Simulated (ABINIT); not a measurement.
Input and output of a self-consistent single point for NaTl (R3m, 4 atoms in the cell) (ABINIT).

Level of theory: LDA (PW92), PAW (JTH v2.0 LDA PAW) (plane waves; ABINIT 10.0.3).

The change in words: lattice scaled by 0.98. Reference geometry:
```
NaTl
1.0
    0.00000     3.75057     3.75057
    3.75057     0.00000     3.75057
    3.75057     3.75057     0.00000
Na Tl
2 2
Direct
  0.50385   0.50385   0.50385
  0.75000   0.75000   0.75000
  0.00000   0.00000   0.00000
  0.25000   0.25000   0.25000
```

Reference input (self-consistent single point, DFT, LDA (PW92), plane waves, PAW (JTH v2.0 LDA PAW)): pseudos = [Na.LDA_PW-JTH.xml, Tl.LDA_PW-JTH.xml]; ecut = 30 Ha; pawecutdg = 60 Ha; pawxcdev = 0; occopt = 7; tsmear = 0.1 eV; ngkpt = 4 4 4; nshiftk = 1; shiftk = 0 0 0; potentials = JTH v2.0 LDA PAW; nband = 29; kptopt = 1. This run's input differs from it in these lines:

```diff
@@ -3,7 +3,7 @@
 pseudos "Na.LDA_PW-JTH.xml, Tl.LDA_PW-JTH.xml"
-acell 5.3041041322 5.3041041322 5.3041041322 Angstrom
+acell 5.1980225587 5.1980225587 5.1980225587 Angstrom
 rprim
-        -0.0000000000    0.7071067812    0.7071067812
-         0.7071067812   -0.0000000000    0.7071067812
-         0.7071067812    0.7071067812   -0.0000000000
+         0.0000000000    0.7071067812    0.7071067812
+         0.7071067812    0.0000000000    0.7071067812
+         0.7071067812    0.7071067812    0.0000000000
 natom 4
```

Log, with long lists cut:

```
--- !BeginCycle
solver: {iscf: 17, nstep: 100, nline: 4, wfoptalg: 10, }
tolerances: {tolvrs: 1.00E-10, }
...

     iter   Etot(hartree)      deltaE(h)  residm     nres2
 ETOT  1  -190.85631151606    -1.909E+02 8.097E+00 1.148E+02
 ETOT  2  -199.06588445528    -8.210E+00 4.978E-01 1.099E+02
 ETOT  3  -198.97127835099     9.461E-02 1.149E-01 2.675E+01
 ETOT  4  -198.94453168208     2.675E-02 6.664E-02 7.044E+00
 ETOT  5  -198.93455764500     9.974E-03 4.077E-02 2.108E-01
   [... 17 lines left out ...]
 ETOT 23  -198.93458381416     1.251E-12 1.935E-05 4.892E-10
 ETOT 24  -198.93458381416     2.899E-12 1.352E-05 2.628E-10
 ETOT 25  -198.93458381416    -4.235E-12 1.916E-05 1.898E-10
 ETOT 26  -198.93458381416     1.279E-12 1.285E-05 9.749E-12
 At SCF step   26       nres2   =  9.75E-12 < tolvrs=  1.00E-10 =>converged.

 Cartesian components of stress tensor (hartree/bohr^3)
  sigma(1 1)=  5.35192917E-06  sigma(3 2)=  1.07508022E-07
  sigma(2 2)=  5.35192917E-06  sigma(3 1)=  1.07508022E-07
  sigma(3 3)=  5.35192917E-06  sigma(2 1)=  1.07508022E-07

 ----iterations are completed or convergence reached----

 reduced coordinates (array xred) for    4 atoms
       0.503848000000      0.503848000000      0.503848000000
       0.750000000000      0.750000000000      0.750000000000
       0.000000000000      0.000000000000      0.000000000000
       0.250000000000      0.250000000000      0.250000000000
 cartesian forces (eV/Angstrom) at end:
    1     -0.04259502023566    -0.04259502023566    -0.04259502023566
   [... lines left out ...]
 Fermi (or HOMO) energy (hartree) =   0.16142   Average Vxc (hartree)=  -0.32954
 Fermi (or HOMO) energy (eV) =   4.39244   Average Vxc (eV)=  -8.96720
   [... lines left out ...]
'-kT*entropy'       : -3.10021984820556E-04
total_energy        : -1.98934584123057E+02
total_energy_eV     : -5.41328533160197E+03
...

-Cartesian components of stress tensor (GPa)         [Pressure= -1.5746E-01 GPa]
- sigma(1 1)=  1.57459166E-01  sigma(3 2)=  3.16299468E-03
- sigma(2 2)=  1.57459166E-01  sigma(3 1)=  3.16299468E-03
- sigma(3 3)=  1.57459166E-01  sigma(2 1)=  3.16299468E-03

 Calculation completed.
```

The run converged in 26 iterations. Against the reference run the free energy goes down by 5.7 meV/atom, the pressure goes from -1.61 to -0.16 GPa and the largest force goes from 0.063 to 0.074 eV/Å.

The starting cell comes from a database of computed structures (which also holds hypothetical and non-ambient phases and stackings), without a prior relaxation at this level. Its lattice was rescaled by up to half a per cent. One atom was moved a little off its site on purpose. For this run, on top of that: lattice scaled by 0.98.

Cost on one core of a shared machine: roughly 4 min.
